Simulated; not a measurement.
Consider GaP in the zinc blende structure (space group F-43m, No. 216).

```yaml
crystal:
  lattice:
    - [0.00000, 2.72569, 2.72569]
    - [2.72569, 0.00000, 2.72569]
    - [2.72569, 2.72569, 0.00000]
  atoms:
    - { symbol: P, position: [0.75000, 0.75000, 0.75000] }
    - { symbol: Ga, position: [0.00000, 0.00000, 0.00000] }
```

The other end (x = 1) is GaAs in the zinc blende structure (space group F-43m, No. 216): 22.75 Å³/atom, gap 0.96 eV.

All numbers come from r2SCAN (PAW, scalar-relativistic without spin-orbit coupling).

For the base:

The band gap comes out as 1.85 eV.

Modification: a fraction x = 0.5 of the P sites is given to As, ordered in a cell of 8 atoms (starting symmetry Pmn2_1) and fully relaxed.

Tabulated Pauling electronegativity and covalent radius: P 2.19, 1.07 Å; As 2.18, 1.19 Å.

Starting cell:

```yaml
crystal:
  lattice:
    - [0.00000, -2.78056, -2.78056]
    - [-5.56112, 0.00000, 0.00000]
    - [0.00000, 5.56112, -5.56112]
  atoms:
    - { symbol: As, position: [0.50000, 0.25000, 0.00000] }
    - { symbol: P, position: [0.00000, 0.75000, 0.75000] }
    - { symbol: P, position: [0.50000, 0.25000, 0.50000] }
    - { symbol: As, position: [0.00000, 0.75000, 0.25000] }
    - { symbol: Ga, position: [0.00000, 0.00000, 0.00000] }
    - { symbol: Ga, position: [0.50000, 0.50000, 0.75000] }
    - { symbol: Ga, position: [0.00000, 0.00000, 0.50000] }
    - { symbol: Ga, position: [0.50000, 0.50000, 0.25000] }
```

What does the calculation give for the band gap and deviation of the volume from the linear after the change?

The band gap decreases by 0.27 eV (1.85 eV → 1.58 eV); the deviation of the volume from the linear (Vegard-type) interpolation is -0.2 %.

These are small ordered cells, not random alloys; other orderings at the same x differ. No phonon test of stability was made.
